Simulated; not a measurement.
**WSe2 with two functionals, Se → Ir**

The parent structure is WSe2 in the 2H-MoS2 type structure (space group P6_3/mmc, No. 194; a = 3.279 Å, c = 12.786 Å; layered, stacked along the Cartesian z axis).

(Cell as relaxed with PBE-D3(BJ).)

Levels (PAW, earlier PAW set): PBE-D3(BJ) (420 eV, without spin-orbit coupling); r2SCAN+rVV10 (500 eV, scalar-relativistic without spin-orbit coupling).

Each level relaxes its own structure.

| base | PBE-D3(BJ) | r2SCAN+rVV10 |
|---|---|---|
| volume per atom | 19.84 Å³ | 20.66 Å³ |
| lattice parameter a | 327.9 pm | 330.0 pm |
| band gap | 0.87 eV | 1.12 eV |

Perturbation: every Se is replaced by Ir; the structure is relaxed again.

```
quantity         PBE-D3(BJ)  r2SCAN+rVV10
---------------  ----------  ------------
volume per atom    14.64 Å³             …
c/a ratio             4.820             …
band gap               zero             …
```

### Question
What does r2SCAN+rVV10 give?

### Answer

- volume per atom, r2SCAN+rVV10: 14.60 Å³
- c/a ratio, r2SCAN+rVV10: 4.824
- band gap, r2SCAN+rVV10: zero

PBE-D3(BJ)'s volume per atom lies 0.04 Å³ above r2SCAN+rVV10's (0.3 %); PBE-D3(BJ)'s c/a ratio lies 0.004 below r2SCAN+rVV10's; the two agree on the band gap. Neither level is exact; r2SCAN+rVV10 is the comparison here, not a measurement.

Spin-orbit coupling, missing from the scalar runs, can matter with W. Whether these cells are dynamically stable was not tested. As relaxed here, Ir2W is a hypothetical phase, not in the database extracts checked. The final runs are not spin-polarised. Ir2W changed shape or symmetry markedly on relaxing and may have left the parent's structure type.
